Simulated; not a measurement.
**F on monolayer 1H MoS2, one in a 3x3 cell, started at the site 'top S'**

Host crystal: monolayer 1H MoS2, with a band gap (PBE, scalar-relativistic without spin-orbit coupling).

Method: PBE (plane waves to 420 eV, PAW).

Model: 28-atom slab, 2x2x1 mesh, Fermi-Dirac 0.01 eV, dipole correction, 1 atoms held, the rest relaxed; held to the part of the start's symmetry that mesh and held atoms allow; spin-polarised, ending with about 1.0 μB a cell; orders that need a larger cell were not tried, no spin-orbit, no U, no dispersion correction. At the end it is bonded to S. In PBE it is, or lies within 0.03 eV of, the lowest of the starts that converged.

* **adsorption energy against ½ F2(g)**: -0.46 eV
* **change of the step from the bottom to the top vacuum level, against the clean slab**: 0.59 eV
* **energy released by relaxation**: 0.17 eV
* **height of the binding atom over the mean of the host atoms within 0.3 Å of the top one**: 1.808 Å
* **magnetic moment of the cell**: 1.00 μB
* **nearest host atoms of the binding atom**: S at 1.85 Å, S at 3.65 Å, S at 3.65 Å
* **largest move of a host atom**: 0.05 Å
* **cost**: about 9 core-minutes (a rough figure)

A negative adsorption energy means that the adsorbate is more stable on the surface than in its reference.
